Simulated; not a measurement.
Consider the following.

```xyz
12
Lattice="-2.5316 2.5316 5.1742 2.5316 -2.5316 5.1742 2.5316 2.5316 -5.1742" Properties=species:S:1:pos:R:3 pbc="T T T"
Zr     2.5316     0.0000     2.5871
Zr     0.0000     2.5316     2.5871
Hf     0.0000     0.0000     0.0000
Zr     0.0000     0.0000     5.1742
O      1.2672     1.2672     3.6307
O      1.2644     1.2644    -1.5436
O      1.2703     1.2703     6.2121
O      1.2613     1.2613     1.0378
O     -1.2703     1.2703     4.1364
O      1.2703    -1.2703     4.1364
O     -1.2672     1.2672     6.7178
O      1.2672    -1.2672     6.7178
```

No spin polarisation.

Calculations: PBEsol (plane waves to 420 eV, PAW, spin-orbit coupling left out). Settings: 9×9×9 k-points, 0.05 eV Fermi–Dirac smearing.

Question: Estimate the gap character (in this cell's own zone, which can be folded).

Answer: Indirect, S₀–Γ (33 % along) → Γ.

Question: Estimate the band gap.

Answer: 4.11 eV.

Each cell is one ordered arrangement of few atoms, which overstates ordering effects compared with a random alloy. Spin-orbit coupling, missing from the scalar runs, can matter with Hf. Stability against distortions was not tested. The cell was made from ZrO2 by this change: x(Hf) = 0.25, 12 atoms, I-42m.

The program is a code for electronic structure.
